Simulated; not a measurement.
The parent structure is BAs in the zinc blende structure (space group F-43m, No. 216; a = 4.8094 Å).

Level of theory: PBE (PAW, no spin-orbit coupling), earlier PAW set.

For the base:

The volume per atom is 13.91 Å³.

The change: every B is replaced by Ru; the structure is relaxed again.

Tabulated Pauling electronegativity and covalent radius: B 2.04, 0.84 Å; Ru 2.20, 1.46 Å.

**Question.** What does the calculation give for the volume per atom after the change?

**Answer.** The volume per atom goes up by 6.567 Å³, from 13.91 Å³ to 20.47 Å³.

Stability against distortions was not tested. As relaxed here, RuAs is a hypothetical phase, not in the database extracts checked. The final runs are not spin-polarised. An odd electron count without spin: RuAs.
